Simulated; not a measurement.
# InSb, response to strain

Base system: InSb in the zinc blende structure (space group F-43m, No. 216).

```yaml
crystal:
  lattice:
    - [0.00000, 3.27807, 3.27807]
    - [3.27807, 0.00000, 3.27807]
    - [3.27807, 3.27807, 0.00000]
  atoms:
    - { symbol: In, position: [0.00000, 0.00000, 0.00000] }
    - { symbol: Sb, position: [0.25000, 0.25000, 0.25000] }
```

Cartesian axes are those of the cell as printed.

Strains are applied to the cell and any free atomic positions relax; under biaxial strain the out-of-plane vector relaxes too.

All numbers come from r2SCAN (plane waves to 500 eV, PAW, scalar-relativistic without spin-orbit coupling).

Candidates:
(a) biaxial strain +2.50 %, plane normal [111], relaxed out of plane
(b) biaxial strain +1.67 %, plane normal [111], relaxed out of plane
(c) biaxial strain +0.83 %, plane normal [111], relaxed out of plane
(d) biaxial strain +2.08 %, plane normal [111], relaxed out of plane
(e) biaxial strain +0.42 %, plane normal [111], relaxed out of plane

Notes on the quantities. energy relative to the base: free energy F.

Problem. Order them by energy relative to the base, highest first.

Solution. (a) biaxial strain +2.50 %, plane normal [111], relaxed out of plane (+12 meV/atom), (d) biaxial strain +2.08 %, plane normal [111], relaxed out of plane (+8.4 meV/atom), (b) biaxial strain +1.67 %, plane normal [111], relaxed out of plane (+5.5 meV/atom), (c) biaxial strain +0.83 %, plane normal [111], relaxed out of plane (+1.4 meV/atom), (e) biaxial strain +0.42 %, plane normal [111], relaxed out of plane (+0.4 meV/atom)

Stability against distortions was not tested. The final runs are not spin-polarised.

The program is a code for electronic structure.
